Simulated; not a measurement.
A stack in vacuum: CaF2-ML (1×1) on WTe2 (1×1), started at antiparallel, no shift (WTe2 trigonal-prismatic (1H), a metastable form; facing atoms over hollows or bridges; CaF2-ML a predicted or substrate-bound sheet, here free; layers strained to one cell).

Levels used, each named beside its values: PBE+D3(BJ) (plane waves to 420 eV, PAW); PBE+D3(BJ) with spin-orbit coupling (plane waves to 420 eV, PAW); HSE06 (plane waves to 420 eV, PAW). Geometries and values that name no level are of the first. Values not marked SOC have no spin–orbit coupling. Its k-point mesh 9×9×1, Fermi–Dirac width 0.01 eV. HSE06 ran on meshes of its own (9×9×1); its edges and gaps are taken over the mesh and over extra points off it, mostly where PBE has its edges. A dipole correction is on.

**Question.** Predict its spacing, binding, gap and band alignment.

**Answer.** 
```
Property                                                                                                          Result
---------------------------------------------------------------------------------------------------  -------------------
gap between facing atomic planes                                                                                  2.96 Å
step of the vacuum level across the stack (top less bottom)                                                     +0.01 eV
in-plane strain of CaF2-ML against the same sheet relaxed alone                                                   -2.3 %
interaction energy of the frozen layers                                                                     -20.6 meV/Å²
interaction energy without the D3 term at this geometry                                                      +2.8 meV/Å²
PBE gap over the mesh and listed points off it                                                           1.20 eV, direct
valence and conduction edges under the vacuum level of the lower face                                   4.65 and 3.45 eV
HSE06 gap at the same geometry                                                                                   1.62 eV
PBE+SOC gap at the same geometry                                                                                 0.88 eV
valence and conduction offsets, upper less lower, from the shift of the potential inside the sheets   -4.49 and +1.73 eV
pair of offsets from the separate layers' vacuum levels                                               -4.39 and +1.83 eV
alignment                                                                                            type I (straddling)
```
